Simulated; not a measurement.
Start of a relaxation of (Ga,In)P alloy cell Ga3InP4 (zinc blende start), prepared with a machine-learned potential:

```yaml
crystal:
  lattice:
    - [0.00243, 5.59521, 5.59100]
    - [5.59521, 0.00243, 5.59100]
    - [5.59765, 5.59765, 0.00000]
  atoms:
    - { symbol: Ga, position: [0.00067, 0.00067, 0.99314] }
    - { symbol: Ga, position: [0.00067, 0.00067, 0.50552] }
    - { symbol: In, position: [0.00261, 0.50261, 0.99739] }
    - { symbol: Ga, position: [0.99765, 0.49765, 0.50235] }
    - { symbol: In, position: [0.50261, 0.00261, 0.99739] }
    - { symbol: Ga, position: [0.49765, 0.99765, 0.50235] }
    - { symbol: Ga, position: [0.50067, 0.50067, 0.99314] }
    - { symbol: Ga, position: [0.50067, 0.50067, 0.50552] }
    - { symbol: P, position: [0.11102, 0.11102, 0.13898] }
    - { symbol: P, position: [0.12556, 0.12556, 0.62445] }
    - { symbol: P, position: [0.13091, 0.63091, 0.13205] }
    - { symbol: P, position: [0.13091, 0.63091, 0.60613] }
    - { symbol: P, position: [0.63091, 0.13091, 0.13205] }
    - { symbol: P, position: [0.63091, 0.13091, 0.60613] }
    - { symbol: P, position: [0.61102, 0.61102, 0.13898] }
    - { symbol: P, position: [0.62556, 0.62556, 0.62445] }
```

All values below come from PBE (plane waves to 420 eV, PAW). Spin–orbit coupling is left out. Its k-point mesh 4×4×4, Fermi–Dirac width 0.01 eV.

Held fixed: nothing of the cell; free forces relaxed under 0.03 eV/Å.

### Question
What does it relax into, and how much energy is released?

### Answer
The energy falls by 0.121 eV, and the end has space group Amm2, which the start had and the run cannot lower.

```yaml
crystal:
  lattice:
    - [0.00294, 5.61892, 5.63001]
    - [5.61892, 0.00294, 5.63001]
    - [5.62186, 5.62186, 0.00000]
  atoms:
    - { symbol: Ga, position: [0.99985, 0.99985, 0.99984] }
    - { symbol: Ga, position: [0.99985, 0.99985, 0.50046] }
    - { symbol: In, position: [0.00021, 0.50021, 0.99979] }
    - { symbol: Ga, position: [0.00073, 0.50073, 0.49927] }
    - { symbol: In, position: [0.50021, 0.00021, 0.99979] }
    - { symbol: Ga, position: [0.50073, 0.00073, 0.49927] }
    - { symbol: Ga, position: [0.49985, 0.49985, 0.99984] }
    - { symbol: Ga, position: [0.49985, 0.49985, 0.50046] }
    - { symbol: P, position: [0.11406, 0.11406, 0.13594] }
    - { symbol: P, position: [0.12507, 0.12507, 0.62493] }
    - { symbol: P, position: [0.13012, 0.63012, 0.12960] }
    - { symbol: P, position: [0.13012, 0.63012, 0.61016] }
    - { symbol: P, position: [0.63012, 0.13012, 0.12960] }
    - { symbol: P, position: [0.63012, 0.13012, 0.61016] }
    - { symbol: P, position: [0.61406, 0.61406, 0.13594] }
    - { symbol: P, position: [0.62507, 0.62507, 0.62493] }
```
